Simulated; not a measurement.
# LaCo5: response to strain

The parent structure is LaCo5 (space group P6/mmm, No. 191; a = 4.9328 Å, c = 3.9284 Å; ferromagnetic). Axes: x lies along a and z along c of the hexagonal cell.

Strains are applied to the cell and any free atomic positions relax; under biaxial strain the out-of-plane vector relaxes too.

Level of theory: PBEsol, without spin-orbit coupling.

Notes on the quantities. pressure: mean of the normal stresses, compression positive.

```json
[
 {"case": "base", "pressure": "0.0 GPa", "volume per atom": "13.80 Å³", "space group": "P6/mmm (No. 191)", "largest site moment": "1.48 μB"},
 {"case": "biaxial strain +0.51 %, plane normal [001], relaxed out of plane", "pressure": "-0.6 GPa", "volume per atom": "?", "space group": "P6/mmm (No. 191)", "largest site moment": "1.50 μB"},
 {"case": "biaxial strain +0.72 %, plane normal [001], relaxed out of plane", "pressure": "?", "volume per atom": "13.90 Å³", "space group": "P6/mmm (No. 191)", "largest site moment": "1.50 μB"},
 {"case": "isotropic strain −2.19 %", "pressure": "?", "volume per atom": "12.91 Å³", "space group": "P6/mmm (No. 191)", "largest site moment": "1.41 μB"},
 {"case": "uniaxial strain ε_yy = +4.35 %", "pressure": "?", "volume per atom": "14.40 Å³", "space group": "Cmmm (No. 65)", "largest site moment": "1.53 μB"}
]
```

Question: Fill in the withheld entries from the trend.

Answer: 
- biaxial strain +0.51 %, plane normal [001], relaxed out of plane, volume per atom: 13.87 Å³
- biaxial strain +0.72 %, plane normal [001], relaxed out of plane, pressure: -0.8 GPa
- isotropic strain −2.19 %, pressure: 11.9 GPa
- uniaxial strain ε_yy = +4.35 %, pressure: -5.2 GPa

Other magnetic orders, which the real material may have, were not ruled out. Without a gap, meshes like the base's 11×11×12 leave anisotropic stresses uncertain by several tenths of a GPa, and small strain energies with them. Whether these cells are dynamically stable was not tested.
